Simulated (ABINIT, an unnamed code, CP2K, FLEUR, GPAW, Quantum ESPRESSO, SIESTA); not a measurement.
# CaPdF₆ (R-3, 8 atoms in the cell) computed with different codes at matched settings

Self-consistent single point.

```xyz
8
Lattice="2.5705 1.4841 4.8918 -2.5705 1.4841 4.8918 0.0000 -2.9682 4.8918" Properties=species:S:1:pos:R:3 pbc="T T T"
Ca     0.0000     0.0000     7.3377
Pd     0.0000     0.0000     0.0000
F      0.8243    -1.6550     6.0171
F     -0.8243     1.6550     8.6583
F      1.0211     1.5414     6.0171
F     -1.0211    -1.5414     8.6583
F     -1.8455     0.1136     6.0171
F      1.8455    -0.1136     8.6583
```

All programs got the same cell, k-point mesh and kind of occupations (in the unnamed code's words: kpoints.mp_grid.grid = 4 4 4; scf.occupations.method = fermi_dirac; scf.occupations.width = 0.05 eV); potentials, basis and cutoffs are each program's usual ones.

| code | model | pressure (GPa) | largest force (eV/Å) | gap on the mesh (eV) | k-points | cutoff |
|---|---|---|---|---|---|---|
| CP2K | PBEsol, GPW, DZVP-MOLOPT-SR-GTH basis, GTH-PBE potentials (GTH_POTENTIALS) | 1.37 | 0.119 | 2.087 | 36 | grid 550 Ry |
| unnamed code | PBEsol, PAW files made with PBE | -0.80 | 0.093 | 2.135 | 14 | default |
| GPAW | PBEsol, GPAW PAW datasets PBEsol (made by gpaw-setup) | – | 0.060 | 2.136 | 14 | 900 eV |
| FLEUR | PBEsol, all-electron FLAPW (FLEUR), scalar-relativistic valence | – | 0.280 | 2.123 | 14 | Kmax 4.7 1/bohr |
| SIESTA | GGA PBEsol, numerical atomic orbitals DZP, PseudoDojo PBEsol standard norm-conserving potentials (rewritten from UPF to PSML) | -1.04 | 0.280 | 2.058 | 44 | grid 400 Ry |
| Quantum ESPRESSO | PBEsol, PseudoDojo standard norm-conserving (PBESOL) pseudopotentials | -0.43 | 0.083 | 2.088 | 14 | 85 Ry |
| ABINIT | PBEsol, PAW (JTH v2.0 PBE PAW, files made for PBE) | -1.25 | 0.165 | 2.111 | 14 | 24 Ha |

A dash marks a value that a program does not give, or that is left out as unsure.

Gaps are read on the mesh.

The spread over the programs that give each value: pressure within 2.62 GPa; largest force within 0.220 eV/Å; gap on the mesh within 0.078 eV.

The starting cell comes from a database of computed structures (which also holds hypothetical and non-ambient phases and stackings), without a prior relaxation at this level.

Problem. Why do the programs differ, and what cannot be compared?

Solution. Differences of this kind can come from the potentials, where these differ, and from what each basis and cutoff leave unconverged. The valence holds different numbers of electrons (CP2K 70, the unnamed code 70, GPAW 68, FLEUR 68, SIESTA 70, Quantum ESPRESSO 70, ABINIT 70). The zero of total energies and Fermi levels follows the potentials and each program's conventions, so they are not compared here. CP2K and SIESTA use small atom-centred bases, whose incompleteness enters pressures, forces and empty levels differently from a plane-wave cutoff. FLEUR treats all electrons, but the usual bases taken here (sphere radii, linearisation, local orbitals, empty states) were not tested for convergence, so the values are no reference for the others. The unnamed code's pressure is given at a fixed set of plane waves, as the other plane-wave codes print theirs; with its correction for the finite basis it is -0.39 GPa (the shift of 0.41 GPa shows how far the cutoff is from converged). The pressure of GPAW is left out: its cutoff lies under the one at which its stress was checked. The programs reduce the same mesh by symmetry to different extents, which changes the work and not the result. In the pressure, CP2K (by 2.17) lies more than 1 GPa from the median of the plane-wave programs. In the force vectors, CP2K (by 0.205), GPAW (by 0.100), FLEUR (by 0.203), SIESTA (by 0.358) and ABINIT (by 0.091) lie more than 0.08 eV/Å from the median of the plane-wave programs.

Keys are those of the unnamed code.
